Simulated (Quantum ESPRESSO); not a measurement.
## How a calculation on LaCo2 (Fd-3m, 6 atoms in the cell) responds to its settings

```
LaCo2
1.0
   -3.59911     0.00000     3.59911
    0.00000     3.59911     3.59911
   -3.59911     3.59911     0.00000
La Co
2 4
Direct
  0.75000   0.75000   0.75000
  0.50000   0.50000   0.50000
  0.12500   0.12500   0.62500
  0.12500   0.62500   0.12500
  0.12500   0.12500   0.12500
  0.62500   0.12500   0.12500
```

Base run A: LDA (PZ), GBRV 1.5 ultrasoft (LDA) pseudopotentials (Quantum ESPRESSO), self-consistent single point.

Its settings: ecutwfc = 50 Ry; ecutrho = 400 Ry; occupations = smearing; smearing = marzari-vanderbilt; degauss = 0.0036749 Ry; potentials = {La: la_lda_v1.uspp.F.UPF, Co: co_lda_v1.2.uspp.F.UPF}; K_POINTS = automatic 5 5 5 0 0 0; conv_thr = 1e-10 Ry; mixing_beta = 0.5.

The starting cell comes from a database of computed structures (which also holds hypothetical and non-ambient phases and stackings), without a prior relaxation at this level. Spin polarisation is off. In the base run, with a pressure of about -8 GPa the cell is away from its equilibrium volume at this level.

ΔF is the free energy per atom less that of run A. 

Run A gave: pressure (GPa) -7.61; TS (meV/atom) -1.4; k-points 10.

Runs:
- B: degauss, K_POINTS = 0.002205 Ry, automatic 5 5 5 0 0 0
- C: degauss, K_POINTS = 0.0073499 Ry, automatic 5 5 5 0 0 0
- D: degauss, K_POINTS = 0.02205 Ry, automatic 5 5 5 0 0 0
- E: degauss, K_POINTS = 0.002205 Ry, automatic 6 6 6 0 0 0
- F: degauss, K_POINTS = 0.0073499 Ry, automatic 6 6 6 0 0 0
- G: degauss, K_POINTS = 0.02205 Ry, automatic 6 6 6 0 0 0
- H: degauss, K_POINTS = 0.002205 Ry, automatic 7 7 7 0 0 0

What does run C change against A?

The free energy rises by 1.5 meV/atom and the pressure hardly changes (-7.61 to -7.60 GPa).

What does run F change against A?

The free energy rises by 2.2 meV/atom and the pressure hardly changes (-7.61 to -7.62 GPa).

| run | ΔF (meV/atom) | pressure (GPa) | TS (meV/atom) | k-points |
|---|---|---|---|---|
| A | 0.00 | -7.61 | -1.4 | 10 |
| B | -0.51 | -7.60 | -0.6 | 10 |
| C | 1.50 | -7.60 | -3.1 | 10 |
| D | 17.0 | -7.73 | -36.7 | 10 |
| E | 0.45 | -7.63 | -0.7 | 16 |
| F | 2.2 | -7.62 | -2.3 | 16 |
| G | 15.9 | -7.75 | -33.2 | 16 |
| H | -0.98 | -7.60 | 0.1 | 20 |
